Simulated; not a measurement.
Input:

```
LiCl
1.0
    0.05150     2.57519     2.57519
    2.57519     0.05150     2.57519
    2.62669     2.62669     0.00000
Li Cl
1 1
Direct
  0.00000   0.00000   0.00000
  0.50000   0.50000   0.50000
```

No spin polarisation.

Calculations: PBE (PAW; 420 eV plane waves; no spin-orbit coupling). Γ-centred 11×11×11 mesh, Fermi–Dirac width 0.05 eV.

### Question
Predict the space group, pressure and band gap.

### Answer
The space group is Immm (No. 71). The pressure (mean of the normal stresses, compression positive) is 0.02 GPa. The band gap comes out as 6.13 eV.

The cells carry an imposed strain or load. No phonon test of stability was made. The cell was made from LiCl in the rock salt structure (space group Fm-3m, No. 225) by this change: tensor shear ε_xy = +2.00 %.
